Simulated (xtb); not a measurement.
xtb 6.7.1, GFN2-xTB: In(H)(Me)2(AsH3) ([AsH3].[CH3][InH][CH3]), 14 atoms. The geometry is a generated start, not checked to be a minimum at this level.

```yaml
run_flags: --grad
method: GFN2-xTB
"--acc": 1 (default)
"--etemp (K)": 300 (default)
basis_functions: 38
valence_electrons: 26
```

```xyz
14

In     0.7192     0.7794     0.2612
H      2.3321     0.3211    -0.2595
C      0.0985     0.2396     2.3257
H     -0.2936     1.1040     2.8606
H      0.9186    -0.1893     2.9009
H     -0.7007    -0.5043     2.2522
C     -0.5139     1.9505    -1.1682
H     -0.1728     2.9825    -1.2615
H     -1.5473     1.9568    -0.8201
H     -0.4735     1.4799    -2.1510
As    -0.0154    -1.9477    -0.9437
H      0.2152    -2.2327    -2.3941
H     -1.2909    -2.7429    -1.0131
H      0.7245    -3.1970    -0.5894
```

One run each on 1 thread. Values of broydamp tried: 0.02, 0.05, 0.1, 0.2, 0.4 (default), 0.6, 0.8, 1.

Question: Which value of broydamp needs the fewest SCC iterations, and what happens away from it?

Answer: Fewest SCC iterations, within one of each other: 0.2 with 13, 0.4 (default) with 12, 0.6 with 12, 0.8 with 13. The count rises to 20 at 0.02. All converge to one solution.

```
broydamp       SCC iterations            end
-------------  --------------  -------------
0.02                       20  same solution
0.05                       18  same solution
0.1                        16  same solution
0.2                        13  same solution
0.4 (default)              12  same solution
0.6                        12  same solution
0.8                        13  same solution
1                          14  same solution
```
